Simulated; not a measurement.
**TlInTe2: response to strain**

Consider TlInTe2 (space group I4/mcm, No. 140).

```
CELL_PARAMETERS angstrom
     -4.20147     4.20147     3.56629
      4.20147    -4.20147     3.56629
      4.20147     4.20147    -3.56629
ATOMIC_POSITIONS crystal
  Tl 0.75000 0.75000 0.00000
  Tl 0.25000 0.25000 0.00000
  In 0.75000 0.25000 0.50000
  In 0.25000 0.75000 0.50000
  Te 0.18461 0.68461 0.86922
  Te 0.81539 0.31539 0.13078
  Te 0.68461 0.81539 0.50000
  Te 0.31539 0.18461 0.50000
```

Cartesian axes are those of the cell as printed.

Strains are applied to the cell and any free atomic positions relax; under biaxial strain the out-of-plane vector relaxes too.

Levels (PAW): PBEsol (420 eV, no spin-orbit coupling); r2SCAN (500 eV, scalar-relativistic without spin-orbit coupling).

Band gaps by level, all at the geometries relaxed with PBEsol:

| case | PBEsol | r2SCAN |
|---|---|---|
| base | 0.27 eV | 0.61 eV |
| biaxial strain +1.83 %, plane normal [001], relaxed out of plane | 0.43 eV | 0.82 eV |
| isotropic strain −5.03 % | zero | zero |

Single points use the geometry relaxed with PBEsol. A case with no gap was solved on a k-mesh chosen for an insulator, which is coarse for it. Spin-orbit coupling, missing from the scalar runs, can matter with Te and Tl. Stability against distortions was not tested. The final runs are not spin-polarised. A zero or small gap of TlInTe2 can be the functional's error rather than a property of the material.
